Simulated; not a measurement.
Coverage and cell size: H on the (100) surface of LaB6 (cut with top plane La), one adsorbate in a 1x1 (17 Å²) or 2x2 (69 Å²) cell. Symmetry holds H over its starting site, so a site needn't be a minimum. Energies against ½ H2(g), without zero-point or thermal terms.

The numbers are results of PBE (plane waves to 420 eV, PAW), not measurements.

```tsv
site, area an adsorbate	atoms	E_ads (eV)	height over the topmost host atom (Å)	Δ work function (eV)	rough cost
hollow B-B-La-La, 17 Å²	16	0.19	1.10	1.56	roughly 4 core-minutes
hollow B-B-La-La, 69 Å²	61	-0.08	1.48	0.39	very roughly 29 core-minutes
top B, 17 Å²	16	-0.38	0.78	0.44	roughly 2.5 core-minutes
top B, 69 Å²	61	-0.48	0.72	(withheld)	about 21 core-minutes (a rough figure)
top La, 17 Å²	16	(withheld)	2.08	4.64	roughly 3 core-minutes
top La, 69 Å²	61	(withheld)	2.28	1.32	around 16 core-minutes (rough)
```

Task: What belongs in the gaps?

Result: 
- top B, 69 Å², Δ work function (eV): 0.08
- top La, 17 Å², E_ads (eV): 0.82
- top La, 69 Å², E_ads (eV): 0.23
